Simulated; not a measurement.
For MgTe (P6₃/mmc, No. 194; start mp-1017510; another space group than a measured phase of this formula), PBE (PAW) gives:

| Item | Result |
|---|---|
| equilibrium lattice constant a | 4.232 Å |
| lattice parameter c | 6.883 Å |
| cohesive energy | 2.79 eV/atom |

Q: What does PBE-D3(BJ) (plane waves, PAW) give for the same quantities?

A: 
- lattice constant a: 4.158 Å (shrinks by 1.7 %)
- lattice parameter c: 6.780 Å (falls by 1.5 %)
- cohesive energy: 3.18 eV/atom (rises by 0.39 eV/atom)

Changes are worked out from the printed values.

Unless a cell is named, each level is at its own relaxed cell (PBE 26.69, PBE-D3(BJ) 25.38 Å³/atom).

Levels without +SOC leave out spin–orbit coupling, which shifts energies and cells of such heavy elements.

Caveats: the relaxation could not lower the start's symmetry, so the cell can be a saddle point above a distorted one (PBE, PBE-D3(BJ)). The program's density-functional and Hartree–Fock values are scalar-relativistic unless marked +SOC, with PAW data made under PBE.

A start named mp-… is a Materials Project structure, which can be a computed phase never made.
